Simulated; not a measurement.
**Si: energy against strain**

Si (diamond, Fd-3m, 20.462 Å³/atom at rest, cube axes along x, y and z) under a strain ε along a cube axis (axis z), the other axes held. PBE in a plane-wave DFT program (PAW, default set), 420 eV, 10×10×10 Γ-centred mesh, Fermi-Dirac smearing 0.05 eV; ions are relaxed within the symmetry of each cell.

Here s stands for strain and y for E less E0.

```csv
strain (%),E less E0 (meV/atom)
-3.00,?
-1.50,2.21
-1.00,0.98
-0.50,0.24
0.00,0.00
0.50,0.24
1.00,0.97
1.50,2.18
```

Question: Using a parabola, estimate the missing y at s = -3.00 from the other rows, showing the fit.

Answer: Least squares gives y = -0.002 - 0.0079·s + 0.9767·s². Residuals (row less fit): 0.003, -0.003, -0.006, 0.002, 0.002, 0.003, -0.004; standard error 0.005 (degrees of freedom: 4). Twice the quadratic coefficient over the volume, 2 × 0.9767 meV × 10⁴ × 0.1602 / 20.462 Å³, is the elastic constant C11 = 153 ± 0.3 GPa. At the withheld row, y = -0.002 - 0.0079 × (-3.0) + 0.9767 × (-3.0)² = 8.812 meV/atom. The calculation gives 8.94 meV/atom, 0.128 meV/atom above the prediction (1.4 % of the range of y in the table). The row lies outside the fitted rows, so this is an extrapolation. The fitted rows scatter only by rounding.

One order more, fitted to all 13 runs of the series, follows each within 0.01, so the miss is the next term of a smooth law. Rows are the converged runs of the series near zero and its far end; series whose fitted rows scatter by over a few per cent of the range, as at a crossing or softening among them, aren't shown in this form. Most that stay on the fit to the last digits aren't either.
